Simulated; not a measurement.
SiC under load (space group F-43m), r2SCAN with spin-orbit coupling, rigid bands run with an electronic-structure code. Condition of this run: hydrostatic pressure of 30 GPa (compression positive) (the target of the relaxation). Band gap 1.63 eV, N_c = 1.32e19 cm⁻³ and N_v = 1.67e20 cm⁻³ at 300 K, conductivity masses of 0.285 mₑ (electrons) and 0.696 mₑ (holes). Take k_BT = 0.02585 eV.

### Question
A film of it is 5 nm thick. Estimate the confinement energies in an infinite well.

### Answer
ħ²π²/(2m t²) = 0.376 eV·nm²/(m/mₑ × t²) gives 52.8 meV for electrons and 21.6 meV for holes, so the gap would widen to about 1.70 eV. Finite barriers and nonparabolic bands lower this, and with several valleys or bands the heaviest mass along the normal sets the lowest level, not this average.

### Question
Find the intrinsic carrier density and the intrinsic Fermi level.

### Answer
n_i = √(N_c N_v) exp(−E_g/2k_BT) = 4.70e19 × exp(−31.53) = 9.6e5 cm⁻³. The level lies (k_BT/2) ln(N_v/N_c) = 33 meV from mid-gap (positive towards the conduction band). Each 0.1 eV added to the gap lowers n_i by a factor of 6.9.

### Question
What built-in voltage has an abrupt junction with N_A = 1e16 and N_D = 1e18 cm⁻³, all dopants ionised?

### Answer
V_bi = E_g/e − (k_BT/e) ln(N_c N_v/(N_A N_D)) = 1.63 − 0.02585 × 12.30 = 1.31 V, for the computed gap.

Rigid bands with the computed gap; masses take one relaxation time for all states. Geometry: cell and atoms relaxed with PBEsol.
